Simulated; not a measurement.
## TaN: alloy series

Start from TaN in the rock salt structure (space group Fm-3m, No. 225; a = 4.396 Å).

The other end (x = 1) is VN in the rock salt structure (space group Fm-3m, No. 225; ferromagnetic): 8.65 Å³/atom, gap zero.

V replaces a fraction x of Ta; each row is one arrangement (x, atoms in the cell, starting space group or random), fully relaxed.

Calculations: r2SCAN, spin-orbit coupling left out, earlier PAW set.

Candidates:
(a) x(V) = 0.25, 8 atoms, C2/m
(b) x(V) = 0.25, 8 atoms, P4/mmm
(c) x(V) = 0.333, 6 atoms, I4/mmm

For the base:

| Quantity | Value |
|---|---|
| Volume per atom | 10.62 Å³ |

Problem. Order them by volume per atom, lowest first.

Solution. (c) x(V) = 0.333, 6 atoms, I4/mmm (10.28 Å³), (b) x(V) = 0.25, 8 atoms, P4/mmm (10.35 Å³), (a) x(V) = 0.25, 8 atoms, C2/m (10.40 Å³)

The magnetic state is the one reached from the starting moments; the real material's order can differ, and small cells can't hold many antiferromagnetic ones. Each cell is one ordered arrangement of few atoms, which overstates ordering effects compared with a random alloy. Whether these cells are dynamically stable was not tested. Seeded moments were not kept for Ta → V. Spin-polarised in the final run: Ta3VN4, VN and Ta2VN3; the other runs are not. This is not the structure that TaN has at room temperature and ambient pressure.
